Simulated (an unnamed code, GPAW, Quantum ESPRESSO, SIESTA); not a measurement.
# Code comparison for InSb (F-43m, 2 atoms in the cell)

Self-consistent single point.

```
CELL_PARAMETERS angstrom
      0.00000     3.24000     3.24000
      3.24000     0.00000     3.24000
      3.24000     3.24000     0.00000
ATOMIC_POSITIONS crystal
  In 0.00000 0.00000 0.00000
  Sb 0.25000 0.25000 0.25000
```

Shared settings, as the unnamed code writes them: kpoints.mp_grid.grid = 4 4 4; scf.occupations.method = fermi_dirac; scf.occupations.width = 0.05 eV. Potentials and cutoffs stand in the table.

```tsv
code	model	pressure (GPa)	cutoff
GPAW	PBE, GPAW PAW datasets PBE (gpaw-data 1.0.1)	3.10	550 eV
Quantum ESPRESSO	PBE, PSlibrary PAW (PBE, semicore) pseudopotentials	2.39	55 Ry
unnamed code	PBE, default PAW files	3.60	default
SIESTA	GGA PBE, numerical atomic orbitals DZP, PseudoDojo PBE standard norm-conserving potentials (rewritten from UPF to PSML)	3.79	grid 350 Ry
```

No clean gap comes from GPAW, Quantum ESPRESSO, the unnamed code and SIESTA: levels at the Fermi energy touch, overlap or are partly filled at this smearing.

On the unnamed code's run: spin-orbit coupling is off.

The spread over the programs that give each value: pressure within 1.40 GPa. It mixes the effects of different potentials and of finite bases, as no cutoff test is shown for these pressures, so it doesn't measure how well the programs agree on PBE itself once converged.

SIESTA uses small atom-centred bases, whose incompleteness enters pressures, forces and empty levels differently from a plane-wave cutoff. The unnamed code's pressure is given at a fixed set of plane waves, as the other plane-wave codes print theirs; with its correction for the finite basis it is 3.63 GPa.

On the base mesh (6 6 6) the same programs gave: the unnamed code pressure 3.14 GPa; Quantum ESPRESSO pressure 1.94 GPa; GPAW pressure 2.66 GPa; SIESTA pressure 3.28 GPa.

The values differ from the base mesh's, so the mesh still matters here: the table compares the programs at equal settings.

The starting cell has typed, rounded lattice constants, without a prior relaxation at this level.

Left out of this page: ABINIT (with a known weakness of the program); CP2K (on another mesh); Elk and FLEUR (not drawn, or without a comparable value).

Keys are those of the unnamed code.
